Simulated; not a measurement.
Amorphous Ge$_{24}$N$_{32}$, 56 atoms at 4.47 g/cm³, one PBE-relaxed geometry, zone centre. Methods: PBE, scalar-relativistic without spin-orbit coupling; r2SCAN, scalar-relativistic without spin-orbit coupling; HSE06, scalar-relativistic without spin-orbit coupling. Plane waves to 420 eV (r2SCAN 500 eV); exact exchange is cut at the cell's faces. The bands' dispersion over the mesh is comparable to the zone-centre spacing, so the spacing is a value of this cell and mesh, not the glass's gap.

The cell was made by melting and quenching with the CHGNet potential and then relaxed with DFT. N atoms were pushed apart under 1.9 Å during the dynamics, to hinder bonds among them. The hot cell started wider than the set density and was brought back towards it in steps. It is the lowest in DFT energy of 2 quenches. It is a model cell: composition and starting density were chosen by hand, and all elements were melted together. No dispersion term was used. A short ab initio anneal came between quench and relaxation. Its density started from a set value of 4.56 and ended at 4.47 g/cm³. Cooling (nominally 69 K/ps over its main leg) ran many orders faster than in experiment, which tends to leave more defects and strain. One small periodic cell is one sample of the glass; other quenches scatter about these values. The volume was free in the relaxation, at fixed shape. Stress components on the final sampling reach 1.6 GPa. On a 2×2×2 Γ-centred mesh force components of up to 0.37 eV/Å stay, since the relaxation ran on the zone centre alone.

The relaxation ran on the zone centre alone. At PBE the gap is 0.18 eV on a 2×2×2 Γ-centred mesh, and the spacing at the zone centre alone 0.57 eV. This zone-centre PBE run was made without spin polarisation. The r2SCAN and HSE06 runs allowed it and settled on local moments that cancel over the cell, so their differences from PBE mix the functional with the spin state.

### Question
What zone-centre spacing does r2SCAN give, roughly?

### Answer
0.62 eV (+0.04 eV against PBE); its state has unpaired spins.

### Question
What zone-centre spacing does HSE06 give, roughly?

### Answer
1.06 eV (+0.49 eV against PBE); its state has unpaired spins.

The highest filled and the lowest empty state spread over these numbers of atoms (participation numbers): PBE: 12.6 and 16.0; r2SCAN: 11.9 and 15.7; HSE06: 9.8 and 14.1.
